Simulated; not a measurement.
Starting geometry of a relaxation of a model of amorphous Si20P2O45, as a machine-learned potential (CHGNet) left it. It is a model cell: composition and starting density were chosen by hand, and all elements were melted together.

```yaml
crystal:
  lattice:
    - [9.95280, 0.00000, 0.00000]
    - [0.00000, 9.95280, 0.00000]
    - [0.00000, 0.00000, 9.95280]
  atoms:
    - { symbol: Si, position: [0.68662, 0.73099, 0.53865] }
    - { symbol: Si, position: [0.63395, 0.26904, 0.94846] }
    - { symbol: Si, position: [0.95046, 0.24077, 0.22034] }
    - { symbol: Si, position: [0.32687, 0.10319, 0.65604] }
    - { symbol: Si, position: [0.46645, 0.00321, 0.90219] }
    - { symbol: Si, position: [0.16912, 0.65465, 0.61273] }
    - { symbol: Si, position: [0.71582, 0.32993, 0.73294] }
    - { symbol: Si, position: [0.14251, 0.22296, 0.85491] }
    - { symbol: Si, position: [0.67853, 0.34753, 0.26051] }
    - { symbol: Si, position: [0.32260, 0.99008, 0.16331] }
    - { symbol: Si, position: [0.52091, 0.27423, 0.50778] }
    - { symbol: Si, position: [0.44212, 0.55120, 0.62476] }
    - { symbol: Si, position: [0.66011, 0.65235, 0.24684] }
    - { symbol: Si, position: [0.03923, 0.09427, 0.63810] }
    - { symbol: Si, position: [0.98869, 0.39715, 0.66484] }
    - { symbol: Si, position: [0.96131, 0.84816, 0.49429] }
    - { symbol: Si, position: [0.06094, 0.42955, 0.99816] }
    - { symbol: Si, position: [0.36515, 0.69360, 0.16350] }
    - { symbol: Si, position: [0.69811, 0.80219, 0.83466] }
    - { symbol: Si, position: [0.83046, 0.66943, 0.98752] }
    - { symbol: P, position: [0.28471, 0.61745, 0.88072] }
    - { symbol: P, position: [0.03415, 0.01698, 0.24301] }
    - { symbol: O, position: [0.43500, 0.40218, 0.56430] }
    - { symbol: O, position: [0.38895, 0.84873, 0.21377] }
    - { symbol: O, position: [0.59301, 0.38386, 0.83199] }
    - { symbol: O, position: [0.27705, 0.22504, 0.76087] }
    - { symbol: O, position: [0.18829, 0.04920, 0.58597] }
    - { symbol: O, position: [0.10342, 0.77889, 0.53303] }
    - { symbol: O, position: [0.85161, 0.81831, 0.90617] }
    - { symbol: O, position: [0.33701, 0.98224, 0.99752] }
    - { symbol: O, position: [0.34921, 0.12410, 0.23802] }
    - { symbol: O, position: [0.14989, 0.27047, 0.00689] }
    - { symbol: O, position: [0.06357, 0.15519, 0.31921] }
    - { symbol: O, position: [0.34933, 0.71161, 0.98105] }
    - { symbol: O, position: [0.83210, 0.43613, 0.68311] }
    - { symbol: O, position: [0.18469, 0.68889, 0.77908] }
    - { symbol: O, position: [0.64010, 0.75265, 0.38033] }
    - { symbol: O, position: [0.00506, 0.25095, 0.59128] }
    - { symbol: O, position: [0.65913, 0.25891, 0.59725] }
    - { symbol: O, position: [0.15000, 0.94814, 0.17427] }
    - { symbol: O, position: [0.52020, 0.63334, 0.16741] }
    - { symbol: O, position: [0.65598, 0.32690, 0.09869] }
    - { symbol: O, position: [0.69375, 0.64247, 0.88911] }
    - { symbol: O, position: [0.04831, 0.09902, 0.80368] }
    - { symbol: O, position: [0.55730, 0.28723, 0.35034] }
    - { symbol: O, position: [0.95196, 0.55950, 0.97359] }
    - { symbol: O, position: [0.40892, 0.99667, 0.74775] }
    - { symbol: O, position: [0.67851, 0.83092, 0.67200] }
    - { symbol: O, position: [0.93193, 0.08519, 0.14110] }
    - { symbol: O, position: [0.96524, 0.91112, 0.33660] }
    - { symbol: O, position: [0.42467, 0.14716, 0.53528] }
    - { symbol: O, position: [0.93286, 0.98226, 0.58547] }
    - { symbol: O, position: [0.70419, 0.50335, 0.30221] }
    - { symbol: O, position: [0.32109, 0.63836, 0.55607] }
    - { symbol: O, position: [0.98678, 0.37791, 0.14262] }
    - { symbol: O, position: [0.85170, 0.72916, 0.51522] }
    - { symbol: O, position: [0.24405, 0.61212, 0.21815] }
    - { symbol: O, position: [0.81499, 0.26608, 0.30445] }
    - { symbol: O, position: [0.77188, 0.22868, 0.85621] }
    - { symbol: O, position: [0.39435, 0.55251, 0.78845] }
    - { symbol: O, position: [0.20720, 0.50942, 0.95831] }
    - { symbol: O, position: [0.78313, 0.69513, 0.14410] }
    - { symbol: O, position: [0.59242, 0.60647, 0.59398] }
    - { symbol: O, position: [0.04602, 0.36617, 0.82045] }
    - { symbol: O, position: [0.52965, 0.14692, 0.94833] }
    - { symbol: O, position: [0.58672, 0.89312, 0.91089] }
    - { symbol: O, position: [0.07814, 0.51746, 0.60094] }
```

Computed with PBE (plane waves to 420 eV, PAW). Sampling: the zone centre alone; Fermi-Dirac width 0.02 eV; no spin polarisation. The cell may change its volume, not its shape.

Bonds are counted up to Si-Si 2.60 Å, Si-P 2.55 Å, Si-O 2.08 Å, P-P 2.50 Å, P-O 2.08 Å, O-O 1.58 Å. Two cations that share two anions don't count as bonded, nor two that share one unless they lie closer than Si-Si 2.38 Å, Si-P 2.33 Å, P-P 2.29 Å.

Task: What does the relaxation do?

Result: The energy falls by 38 meV/atom in 23 steps, and the largest force component goes from 1.02 to 0.008 eV/Å. The calculation finished and met its thresholds. The volume changes by -2.2 %, to 964.5 Å³ (the energy change holds a step of up to some meV/atom where a fresh plane-wave basis is taken at the new cell). Stress components of up to 1.3 GPa stay. Mean coordination at one set of cut-offs (metal atoms count anions alone where O, N, F or Cl are present): Si 4.05 to 4.05, P 4.00 to 4.00, O 1.98 to 1.98.

Task: Which 12 atoms move most, and how (Å, apart from the cell's own change and a common shift)?

Result: 
| atom | dx | dy | dz |
|---|---|---|---|
| O31 | -0.07 | -0.78 | 0.93 |
| O24 | -1.02 | -0.55 | 0.13 |
| O30 | 0.64 | -0.16 | 0.70 |
| O57 | -0.19 | -0.65 | -0.59 |
| Si17 | 0.44 | 0.38 | 0.67 |
| O55 | 0.20 | 0.34 | 0.56 |
| O64 | 0.30 | 0.23 | -0.51 |
| O51 | 0.21 | -0.16 | 0.56 |
| O47 | -0.29 | -0.23 | 0.47 |
| O67 | -0.13 | 0.05 | -0.55 |
| O40 | -0.02 | 0.45 | -0.33 |
| Si10 | -0.10 | -0.32 | 0.43 |
